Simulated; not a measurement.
# InP (zinc blende type) under epitaxial strain on (111)

In-plane vectors held, the normal and the atoms relaxed at PBE; strains carry about 0.1 % of mesh error. Materials are held in the type named, stable or not.

Methods: PBE (plane waves to 420 eV, PAW); r2SCAN (plane waves to 500 eV, PAW); PBE with spin-orbit coupling (plane waves to 420 eV, PAW); HSE06 (plane waves to 420 eV, PAW); HSE06 with spin-orbit coupling (plane waves to 420 eV, PAW). Geometries and values that name no level are of the first. Values not marked SOC have no spin–orbit coupling; PBE gaps are too small against experiment. HSE06 ran on meshes of its own (6×6×2); its edges and gaps are taken over the mesh and over extra points off it, mostly where PBE has its edges.

```csv
in-plane lattice of,strain a1 (%),strain a2 (%),strain along the normal (%),PBE gap (eV),HSE06 gap (eV),HSE06+SOC gap (eV)
GaP,-7.61,-7.61,+4.71,0.11,0.83,0.79
AlAs,-3.88,-3.88,+2.27,0.48,1.24,–
GaAs,-3.59,-3.59,+2.09,0.49,1.25,1.22
Ge,-3.31,-3.31,+1.92,0.50,1.26,1.22
InAs,+3.81,+3.81,…,0.12,0.66,–
GaSb,+4.28,+4.28,-2.21,0.12,0.61,–
AlSb,+4.45,+4.45,-2.29,0.12,–,–
```

Fill in the missing entries.


- InAs, strain along the normal (%): -1.99
